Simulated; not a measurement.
A computed series for SiSe2: pressure series

The reference is SiSe2 (space group Ibam, No. 72; a = 6.301 Å, b = 9.302 Å, c = 5.856 Å; made of chains).

Cell and atoms are relaxed at each pressure.

All numbers come from PBEsol, no SOC.

```
pressure (GPa)  volume per atom (Å³/atom)
--------------  -------------------------
0                                  28.601
0.3                                27.462
0.7                                26.450
1.5                                25.130
3                                  23.589
5                                  22.253
7.5                                     ?
10                                 20.198
```

Fit the third-order Birch–Murnaghan form P(V) = (3B₀/2)[(V₀/V)^(7/3) − (V₀/V)^(5/3)]·[1 + (3/4)(B₀′ − 4)((V₀/V)^(2/3) − 1)] (squares taken in P) to the rows shown and predict the withheld row.

Least squares on the printed values gives V₀ = 28.488 Å³/atom, B₀ = 6.87 GPa, B₀′ = 9.8; this predicts 21.065 Å³/atom, and the run gives 21.084 Å³/atom, 0.019 higher.

Load acts through the strain it causes; cell and atoms are relaxed under it. No phonon test of stability was made. Competing high-pressure phases were not computed. No dispersion term is included in the PBEsol runs.
